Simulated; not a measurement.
Functionals compared on the (110) surface of orthorhombic SrSnO3 in its 1x1 cell (cut with top plane 2 Sn, bottom plane 2 Sn), relaxed from an ideal cut (the real face may reconstruct), outermost plane spacing 0.83 Å in the ideal cut (one of several cuts of this face), with 2 Sn a cell over the bulk's ratio (in the relaxation 10 O–Sr bonds formed), in the program (plane waves, PAW). The structure was relaxed with PBE; the other rows are single points on it, each with its references at the same level. Cutoff 420 eV (500 eV for r2SCAN). The ionisation potential is taken from the vacuum level to the bulk valence edge, lined up by the potential in the slab's middle; the slab's own highest filled level lies higher, 5.32 eV below the vacuum level with PBE.

Model: 52-atom slab, O30Sn12Sr10, 11.8 Å thick at the start, 5x3x1 mesh, Fermi-Dirac 0.025 eV, dipole correction, all atoms relaxed; symmetry of the start imposed; no spin, no spin-orbit, no U. These notes are the PBE run's.

| functional | ionisation potential (eV) | rough cost of the single point |
|---|---|---|
| PBE | 5.68 | – |
| LDA | 5.90 | around 12 core-minutes (rough) |
| PBEsol | 5.71 | roughly 13 core-minutes |
| RPBE | 5.60 | roughly 12 core-minutes |
| r2SCAN | 6.11 | roughly 24 core-minutes |

The program is a code for electronic structure.
